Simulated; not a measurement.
System: interstitial Li in Nb2O5 (C2/c) (charge state +1). These are PBE, PAW (plane waves to 420 eV) values and carry that method's errors.

Cell of 112 host sites held at the relaxed PBE lattice; the Γ point alone; Fermi-Dirac width 0.01 eV, spin-restricted; finite-size errors left in. Energies are static. The charge state is imposed; whether it is stable for some Fermi level was not computed. Sites that were not tried may lie lower.

Barriers: single points on a 2×2×2 k-point mesh shifted by half a step at the bands' geometries.

The step: a direct jump of one Li atom; the atom moves 3.15 Å along (-0.23, 0.01, -0.35) of the unit cell; the moving atom starts with neighbours O at 1.96, 2 O at 1.97, O at 2.08, O at 2.35, O at 2.50 Å and ends with O at 1.87, O at 1.89, O at 1.93, O at 2.02, O at 2.04, O at 2.34 Å.

Question: What migration barrier of this step does PBE, PAW give?

Answer: 1.18 eV forward and 0.12 eV backward. At the saddle the moving atom has neighbours 2 O at 1.78, O at 2.00, O at 2.12, O at 2.25 Å. The saddle point's order was not checked.
